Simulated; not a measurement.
The reference is MoS2 in the 2H-MoS2 type structure (space group P6_3/mmc, No. 194; a = 3.173 Å, c = 12.437 Å; layered, stacked along the Cartesian z axis).

Structures relaxed with plane-wave PAW DFT at the r2SCAN+rVV10 level (unnamed code 500 eV), without spin-orbit coupling.

Base:

Simulated powder pattern, Co Kα, λ = 1.79026 Å (kinematic, ideal powder, no thermal factors, no anomalous dispersion; the 14 strongest lines at most, above 2 %, up to 2θ = 90°):

| 2θ (°) | I/Imax (%) | hkl |
|---|---|---|
| 16.55 | 100 | (002) |
| 38.02 | 27 | (100) |
| 38.98 | 15 | (101) |
| 41.73 | 15 | (102) |
| 46.01 | 72 | (103) |
| 51.17 | 5.5 | (006) |
| 58.08 | 35 | (105) |
| 65.49 | 3.9 | (106) |
| 68.70 | 18 | (110) |
| 70.31 | 5.6 | (008) |
| 71.22 | 12 | (112) |
| 81.31 | 2.9 | (200) |
| 82.84 | 5.6 | (108) |
| 86.68 | 12 | (203) |

One thing is altered: every S is replaced by Ru, then cell and atoms are relaxed.

After the change:

Simulated powder pattern, Co Kα, λ = 1.79026 Å (kinematic, ideal powder, no thermal factors, no anomalous dispersion; the 14 strongest lines at most, above 2 %, up to 2θ = 90°):

```json
[
 {"2θ (°)": "44.45", "d (Å)": "2.366", "I/Imax (%)": "25", "hkl": "(100)"},
 {"2θ (°)": "48.56", "d (Å)": "2.177", "I/Imax (%)": "26", "hkl": "(006)"},
 {"2θ (°)": "51.00", "d (Å)": "2.079", "I/Imax (%)": "100", "hkl": "(103)"},
 {"2θ (°)": "67.93", "d (Å)": "1.602", "I/Imax (%)": "14", "hkl": "(106)"},
 {"2θ (°)": "81.86", "d (Å)": "1.366", "I/Imax (%)": "17", "hkl": "(110)"}
]
```

The indices refer to each structure's own conventional cell; one index is shown for lines that coincide.

Whether these cells are dynamically stable was not tested. As relaxed here, MoRu2 is a hypothetical phase, not in the database extracts checked. The final runs are not spin-polarised. MoRu2 changed shape or symmetry markedly on relaxing and may have left the parent's structure type.
